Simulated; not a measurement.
Some atoms of an NVE trajectory of W (bcc), cell W54, started from the crystal, held near 10 GPa [in the run: it stayed crystalline; mean temperature 309 K (target 300 K); density 19.42 g/cm³]; time step 4.0 fs, velocity Verlet. These are PBE (plane waves, PAW) values and carry that method's errors. On the run's last frame a denser k-mesh moved the forces by 0.080 eV/Å rms, the static pressure by -0.38 GPa and the free energy by 3 meV/atom, which is about how far such values are converged.

```
atom  mass (u)                  x y z (Å)                       v (Å/fs)                F (eV/Å)
----  --------  -------------------------  -----------------------------  ----------------------
W5     183.840  -0.14755 -0.07499 6.32810  -0.000467 -0.000631 -0.000262   0.4929 0.3650 -0.0590
W18    183.840    1.41423 7.86114 7.88666     0.000551 0.000923 0.000317  0.9300 -0.2275 -0.3138
W32    183.840    4.63462 7.81739 1.55041   0.000152 -0.001526 -0.001662   -0.8492 0.1898 0.5073
W33    183.840    3.00768 6.30811 3.17741     0.001768 0.000962 0.000281  0.0378 -0.6521 -0.1411
W37    183.840  6.17979 -0.12922 -0.05318    -0.000188 0.002193 0.000091    0.3324 0.6849 0.9335
W51    183.840    6.17715 6.19884 3.15645   -0.002075 -0.000065 0.000470    0.1456 0.5215 0.3563
```

Problem. Give their positions one step later.

Solution. x' = x + vΔt + FΔt²/(2m), with 1 eV/(Å·u) = 0.0096485 Å/fs².
| atom | x' y' z' (Å) |
|---|---|
| W5 | -0.14922 -0.07736 6.32703 |
| W18 | 1.41683 7.86474 7.88780 |
| W32 | 4.63487 7.81136 1.54397 |
| W33 | 3.01476 6.31168 3.17848 |
| W37 | 6.17918 -0.12016 -0.05243 |
| W51 | 6.16892 6.19880 3.15848 |
